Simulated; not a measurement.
Computed paths: O vacancy in spinel MgAl2O4, neutral cell

Defect migration in spinel MgAl2O4: O vacancy, neutral cell. Level of theory: PBE, PAW (plane waves to 420 eV).

56-site cell at the relaxed PBE lattice, the Γ point alone, smearing 0.01 eV, spin-restricted, no finite-size correction. Static, classical nuclei. The charge state is imposed; whether it is stable for some Fermi level was not computed. Forms of the defect that were not tried may lie lower.

Barriers: single points on a 2×2×2 k-point mesh shifted by half a step at the bands' geometries (they differ from the bands' own by up to 0.61 eV, and are uncertain by about as much).

| Route | Start site over the lowest site run (eV) | Hop (Å) | Forward barrier (eV) | Backward barrier (eV) | Neighbours at the start | Neighbours at the saddle | Saddle order | Forward, on the band's own sampling (eV) |
|---|---|---|---|---|---|---|---|---|
| a nearby O atom hops onto the vacant site | 0.00 | 2.91 | 3.22 | 3.22 | 2 Al at 1.93, Al at 1.95; Mg at 1.96 Å | Al at 1.76; 2 Mg at 2.02 Å | inconclusive, on a symmetry element | 2.63 |
| a nearby O atom hops onto the vacant site | 0.00 | 2.51 | 3.92 | 3.92 | 2 Al at 1.93, Al at 1.95; Mg at 1.98 Å | 2 Al at 1.72 Å | first order | 3.34 |
| a nearby O atom hops onto the vacant site | 0.00 | 3.16 | 5.00 | 5.00 | 3 Al at 1.94; Mg at 2.01 Å | 2 Al at 2.01; Mg at 1.80; 2 O at 2.32 Å | inconclusive, on a symmetry element | 4.40 |

Paths come from climbing-image nudged elastic band runs. Of the routes that converged and passed our checks, the lowest saddle point lies 3.22 eV above the lowest of the sites run (a nearby O atom hops onto the vacant site); other sites, such as split forms, and other routes may lie lower. A band can be held on a symmetry element, so unchecked saddle points there may be too high.
